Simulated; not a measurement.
Start of a relaxation of (W,Ta)Si2 alloy cell TaW2Si6 (CrSi2 (C40) type start), prepared with a machine-learned potential:

```yaml
crystal:
  lattice:
    - [4.68073, -0.00170, -0.00152]
    - [-2.34399, 4.05819, 6.61093]
    - [-2.34104, -4.05560, 6.61038]
  atoms:
    - { symbol: Ta, position: [0.82569, 0.32879, 0.83698] }
    - { symbol: W, position: [0.34310, 0.83643, 0.33186] }
    - { symbol: Ta, position: [0.74897, 0.24970, 0.24746] }
    - { symbol: W, position: [0.24438, 0.74813, 0.75096] }
    - { symbol: W, position: [0.67626, 0.66272, 0.16849] }
    - { symbol: W, position: [0.15899, 0.17280, 0.66403] }
    - { symbol: Si, position: [0.74942, 0.59640, 0.90611] }
    - { symbol: Si, position: [0.25151, 0.08214, 0.42045] }
    - { symbol: Si, position: [0.16129, 0.83879, 0.99698] }
    - { symbol: Si, position: [0.65447, 0.33348, 0.49825] }
    - { symbol: Si, position: [0.31918, 0.16086, 0.00254] }
    - { symbol: Si, position: [0.82522, 0.66347, 0.50039] }
    - { symbol: Si, position: [0.25123, 0.41876, 0.08671] }
    - { symbol: Si, position: [0.75235, 0.90954, 0.59251] }
    - { symbol: Si, position: [0.17920, 0.50065, 0.33697] }
    - { symbol: Si, position: [0.66990, 0.99148, 0.83573] }
    - { symbol: Si, position: [0.34455, 0.51127, 0.65652] }
    - { symbol: Si, position: [0.84429, 0.99460, 0.16706] }
```

Computed with PBE (plane waves to 420 eV, PAW). Scalar-relativistic, without spin–orbit coupling; the runs are not spin-polarised. Its k-point mesh 7×5×5, Fermi–Dirac width 0.05 eV.

Held fixed: nothing of the cell; free forces relaxed under 0.03 eV/Å.

### Question
What does it relax into, and how much energy is released?

### Answer
The energy falls by 0.176 eV, and the end has space group P1.

```yaml
crystal:
  lattice:
    - [4.69982, -0.00784, -0.00115]
    - [-2.35836, 4.06522, 6.57538]
    - [-2.34477, -4.05834, 6.57598]
  atoms:
    - { symbol: Ta, position: [0.82921, 0.33312, 0.83288] }
    - { symbol: W, position: [0.33639, 0.83197, 0.33402] }
    - { symbol: Ta, position: [0.75179, 0.24919, 0.25095] }
    - { symbol: W, position: [0.24859, 0.75224, 0.74846] }
    - { symbol: W, position: [0.66902, 0.66610, 0.16462] }
    - { symbol: W, position: [0.16467, 0.16783, 0.66877] }
    - { symbol: Si, position: [0.74816, 0.59021, 0.91026] }
    - { symbol: Si, position: [0.25068, 0.08636, 0.41420] }
    - { symbol: Si, position: [0.16190, 0.83486, 0.99840] }
    - { symbol: Si, position: [0.65783, 0.33654, 0.49678] }
    - { symbol: Si, position: [0.32350, 0.16310, 0.00365] }
    - { symbol: Si, position: [0.82731, 0.66488, 0.50022] }
    - { symbol: Si, position: [0.25210, 0.41182, 0.08916] }
    - { symbol: Si, position: [0.74975, 0.91276, 0.58778] }
    - { symbol: Si, position: [0.17560, 0.49995, 0.33417] }
    - { symbol: Si, position: [0.67232, 0.99522, 0.83732] }
    - { symbol: Si, position: [0.33999, 0.50517, 0.66269] }
    - { symbol: Si, position: [0.84118, 0.99869, 0.16567] }
```
